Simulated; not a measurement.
Take PbTiO3 in the cubic perovskite structure (space group Pm-3m, No. 221; a = 3.9665 Å) as the base. Axes: x, y, z lie along the cube axes.

Calculations: PBE (PAW; 420 eV plane waves; no spin-orbit coupling), earlier PAW set.

A first run, uniaxial strain ε_zz = −1.19 %, gives secant values C11 ≈ 300 GPa and C12 ≈ 120 GPa from its stress. A second run applies isotropic strain +0.43 %.

Task: What does linear elasticity predict for the bulk modulus −ΔP/(ΔV/V₀) in the second run, and what does the run give?

Result: Linear elasticity: (C11 + 2 C12)/3 = 180 GPa. The run gives 170 GPa; any difference comes from nonlinear terms at these strains and numerical noise.

Whether these cells are dynamically stable was not tested. All final runs are without spin polarisation. Many cubic perovskites are stable only at high temperature; tilts and polar distortions were not tested. This is not the structure that PbTiO3 has at room temperature and ambient pressure.
